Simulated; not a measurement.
Surface dipole of C on the unreconstructed (111) surface of fcc Ir against coverage, at the site 'hollow Ir-Ir-Ir over Ir at depth 2.2 Å', the lowest in the largest cell among the sites where it stayed whole and in place in three cells or more (slabs this thin don't tell apart sites within some 0.05 eV). Each cell holds one C; the change of the work function counts from the clean slab in the same cell, the adsorption energy from an atom of graphite (no zero-point or thermal terms).

Calculation: PBE (plane waves to 420 eV, PAW).

Slabs of 4 planes (6.6 Å), the lower half held, dipole-corrected, Fermi-Dirac smearing 0.1 eV, no spin-orbit coupling.

| area an adsorbate A (Å²) | k-mesh | Δφ (eV) | E_ads (eV) | height (Å) | moment of the cell (μB) |
|---|---|---|---|---|---|
| 26.0 | 6x6 | 0.18 | 0.79 | 1.08 | no spin |
| 13.0 | 6x12 | 0.34 | 1.24 | 1.12 | no spin |
| 6.5 | 12x12 | 0.54 | 2.32 | 1.21 | no spin |

### Question
Work out the dipole that each adsorbate adds along the outward normal, from the Helmholtz relation, and say how it changes with coverage.

### Answer
A sheet of dipoles p at n = 1/A per area shifts the vacuum level, Δφ = −e n p/ε₀, so p = −ε₀ A Δφ/e with ε₀ = 0.005526 e/(V·Å) and 1 e·Å = 4.803 D. A = 26.0 Å²: p = -0.026 e·Å = -0.12 D. A = 13.0 Å²: p = -0.024 e·Å = -0.12 D. A = 6.5 Å²: p = -0.019 e·Å = -0.09 D. The dipole points into the surface at the lowest coverage (positive end inward, raising the work function) and keeps 75 % of that size in the densest layer.

Topping's model of dipoles that weaken each other is not fitted: it wants three cells n × n with a clear dipole that keeps its sign and shrinks with coverage.

Binding. From the thinnest to the densest layer E_ads moves by 1.53 eV: binding is weaker in the densest layer. The k-meshes are equally dense in all three cells, but the slabs are thin, which leaves some hundredths of an eV open. The clean host was not checked against rearrangement.
